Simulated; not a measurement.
## How far PBE and PBEsol part for MgO, 3 layers

Take MgO in the rock salt structure (space group Fm-3m, No. 225; a = 4.254 Å) as the base. Axes: x, y, z lie along the cube axes.

(Cell as relaxed with PBE.)

Levels (PAW): PBE (420 eV, no spin-orbit coupling); PBEsol (420 eV, no spin-orbit coupling).

Each level relaxes its own structure.

```
base                     PBE   PBEsol
-------------------  -------  -------
volume per atom      9.62 Å³  9.35 Å³
lattice parameter a  4.254 Å  4.214 Å
band gap             4.46 eV  4.62 eV
```

Perturbation: a free-standing slab of 3 layers (6 atoms, 2 a layer) is cut normal to the z axis, with 15 Å of vacuum and the in-plane cell held at bulk.

| quantity | PBE | PBEsol |
|---|---|---|
| shortest interatomic distance | 2.104 Å | (withheld) |
| shift of the gap caused by the change | -1.03 eV | (withheld) |
| valence-band top at Γ (three highest levels, from the VBM) | 0.00, 0.00, -0.30 eV | (withheld) |

Predict the PBEsol column.


- shortest interatomic distance, PBEsol: 2.086 Å
- shift of the gap caused by the change, PBEsol: -1.08 eV
- valence-band top at Γ (three highest levels, from the VBM), PBEsol: 0.00, 0.00, -0.32 eV

PBE's shortest interatomic distance lies 0.018 Å above PBEsol's (0.9 %); PBE's shift of the gap caused by the change lies 0.044 eV above PBEsol's. Neither level is exact; PBEsol is the comparison here, not a measurement.

No phonon test of stability was made.
